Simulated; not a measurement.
The reference is ZrN in the rock salt structure (space group Fm-3m, No. 225; a = 4.5947 Å). Axes: x, y, z lie along the cube axes.

Level of theory: PBE, PAW, cutoff 420 eV, without spin-orbit coupling.

One change was made to it: a (001) slab was cut from it and set in vacuum, with the in-plane cell held at the bulk value and the atoms free to relax. All runs are without spin polarisation. Results:

| quantity | base | after |
|---|---|---|
| band gap | zero | zero |
| excess energy per area of both faces (slab less bulk energy over the cell's area: twice a surface energy) (uncertain by up to 0.03 J/m²) | – | 3.60 J/m² |
| layer's space group (with vacuum) | – | P4/mmm (No. 123) |
| shortest interatomic distance | 2.297 Å | 2.297 Å |

Which change produced these results?
(A) 4 layers
(B) 2 layers
(C) 5 layers
(D) 7 layers
(E) 1 layer

E, 1 layer. For comparison, the excess energy per area of both faces in the other runs: 2 layers gives 2.8 J/m²; 5 layers gives 2.8 J/m²; 7 layers gives 2.8 J/m²; 4 layers gives 2.8 J/m².

Slab and bulk use different k-meshes, which limits the precision of the excess energy. No symmetry-breaking start was tried, so stability is untested.
